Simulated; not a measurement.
**Worked sum: formation energy of Ti3CuC2 (P6₃/mmc) from the elements**

We look at the formation energy of Ti3CuC2 (P6₃/mmc) from the elements. Reaction: 2 C (graphite) + Cu (fcc) + 3 Ti (hcp) → Ti3CuC2 (P6₃/mmc). Negative: the products are lower in energy. The value is per atom of the solid.

Ti3CuC2 (P6₃/mmc), 12 atoms in the cell; this is a structure built by hand that this text hasn't matched to a measured one; spin state with PBE: run without spin. Conventional cell: a = 3.0311 Å, b = 3.0311 Å, c = 17.6280 Å, α = 90.00°, β = 90.00°, γ = 120.00°.

The program with PAW potentials; structures come from PBE+D3(BJ) relaxations, nuclei static, no net charge. The program runs with its default PAW set. Other levels take these structures. The lattices are those relaxed with PBE+D3(BJ), so at other levels the solids can be strained, which adds to the spread. A dispersion term (D3(BJ), or D4 for r2SCAN) was computed beside these levels and is taken off wherever the name lacks it.

Total energies of the cells in eV, at zero smearing width. They compare only within one column; the weights balance every element.

| cell | atoms | weight | r2SCAN | LDA |
|---|---|---|---|---|
| Ti3CuC2 (P6₃/mmc) | 12 | +1 | -29303.36375 | -28792.85115 |
| C (graphite) | 4 | −1 | -1006.66207 | -971.91362 |
| Cu (fcc) | 1 | −2 | -6631.23756 | -6555.71271 |
| Ti (hcp) | 2 | −3 | -5008.70978 | -4900.59266 |

r2SCAN: (-29303.36375) − (-1006.66207) − 2 × (-6631.23756) − 3 × (-5008.70978) = -8.097 eV; dividing by 12 atoms gives -0.67 eV/atom.

LDA: (-28792.85115) − (-971.91362) − 2 × (-6555.71271) − 3 × (-4900.59266) = -7.734 eV; dividing by 12 atoms gives -0.64 eV/atom.

What follows from the r2SCAN value: A formula unit of Ti3CuC2 has 6 atoms, so it forms with -0.6748 × 6 = -4.049 eV, or -390.7 kJ/mol at 96.485 kJ/mol per eV.
